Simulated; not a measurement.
System: SiO₂ (P6₃/mmc, No. 194, 12 atoms in the cell; start mp-7087; a measured phase of this formula has another space group). Method: HSE06 (PAW).

Settings: plane-wave cutoff 460 eV, 6×6×4 k mesh (along the axes of the cell as run), Fermi–Dirac smearing 0.01 eV, scalar-relativistic PAW data made under PBE.

Cell (relaxed with PBEsol):

Space group P6₃/mmc (No. 194); a = b = 5.2553 Å, c = 8.5766 Å, α = β = 90.00°, γ = 120.00°

| atom | site | symmetry | x | y | z |
|---|---|---|---|---|---|
| Si | 4f | 3m. | 0.3333 | 0.6667 | 0.0624 |
| O | 6g | .2/m. | 0.5000 | 0.5000 | 0.5000 |
| O | 2c | -6m2 | 0.3333 | 0.6667 | 0.2500 |

**Question.** Predict the band gap.

**Answer.** 
* **band gap**: 7.13 eV (on the SCF k mesh) (direct)

Note: cell and atoms aren't relaxed at this level (pressure -2.0 GPa).

The computed numbers hold no vibrational or temperature effects.

A start named mp-… is a Materials Project structure, which need not be a measured phase.
